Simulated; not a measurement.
Start from PtS2 in the CdI2 type structure (space group P-3m1, No. 164; a = 3.560 Å, c = 4.382 Å; relaxed with 0.1 eV smearing). At this level the layers draw much too close together: c is far shorter than in real, layered PtS2, and the cell has no band gap. Axes: x lies along a and z along c of the hexagonal cell.

Computed with DFT with PBEsol-D3(BJ), PAW potentials and a 420 eV plane-wave cutoff, without spin-orbit coupling.

Before the change:

```
Property                         Value
-----------------------------  -------
Shortest interatomic distance  2.374 Å
```

Modification: the cell is stretched by 1.00 % along x with no lateral relaxation; the atoms relax in the strained cell.

Question: How does this affect the energy relative to the base, stress and shortest interatomic distance?

Answer: The energy increases by 1.3 meV/atom; the stress (xx, yy, zz, yz, xz, xy; compression positive) amounts to (-2.6, -0.7, -0.4, 0.4, 0.0, 0.0) GPa; the shortest interatomic distance is still 2.374 Å.

The stress belongs to this collapsed cell, not to PtS2 at its measured layer spacing. Stability against distortions was not tested. The final runs are not spin-polarised.
